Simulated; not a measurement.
Given:

```yaml
crystal:
  lattice:
    - [0.01560, 2.73618, 2.73618]
    - [2.73618, 0.01560, 2.73618]
    - [2.75178, 2.75178, 0.00000]
  atoms:
    - { symbol: Mg, position: [0.00000, 0.00000, 0.00000] }
    - { symbol: Se, position: [0.50000, 0.50000, 0.50000] }
```

No spin polarisation.

Computed with r2SCAN (PAW; 500 eV plane waves; no spin-orbit coupling). k-mesh 10×10×10 (Γ-centred); smearing 0.05 eV (Fermi–Dirac).

Question: Predict the gap character.

Answer: Indirect, Γ → X.

Question: What is the computed band gap?

Answer: 2.42 eV.

The cells carry an imposed strain or load. Whether these cells are dynamically stable was not tested. The cell was made from MgSe in the rock salt structure (space group Fm-3m, No. 225) by this change: tensor shear ε_xy = +0.57 %.
